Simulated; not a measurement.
Amorphous cells of 8 compositions: the gap between the highest filled and lowest empty level at the zone centre, by PBE and by a single point of HSE06 on the same geometry (PBE, scalar-relativistic without spin-orbit coupling (plane waves to 420 eV, PAW); exact exchange cut at the cells' faces). The networks come from melt-quench runs on the CHGNet potential at compositions and starting densities chosen by hand, with anions pushed apart in the CHGNet dynamics, and DFT then relaxed them. The cells are small and were quenched far faster than real films, so single cells scatter. Defect or tail levels can set these gaps. The rows are the first to finish with both values and no moments.

```
cell                        PBE gap x (eV)  HSE06 gap y (eV)
--------------------------  --------------  ----------------
A (Si33N40, 2.94 g/cm3)               0.75              1.50
B (Si30N40Mo, 2.98 g/cm3)             0.96              2.22
C (Si30N38O3, 2.93 g/cm3)             1.06              2.06
D (Si30N36C3, 2.98 g/cm3)             1.24              2.06
E (Si30N44Ti3, 3.05 g/cm3)            1.52          withheld
F (Si30N41Al, 2.96 g/cm3)             2.33              3.65
G (Si15B15N35, 2.20 g/cm3)            2.63              3.92
H (Si27N40B4, 2.86 g/cm3)             2.73              4.11
```

Fit a straight line through the 7 full rows and predict the withheld value for E (Si30N44Ti3, 3.05 g/cm3).

Means: x = 1.671, y = 2.789. Slope = Σ(Δx Δy) / Σ(Δx²) = 5.402 / 4.388 = 1.23; the r.m.s. residual is 0.153. Prediction: 2.789 + 1.23 × (1.52 − 1.671) = 2.60. The run gave 2.88, 0.28 above the line.
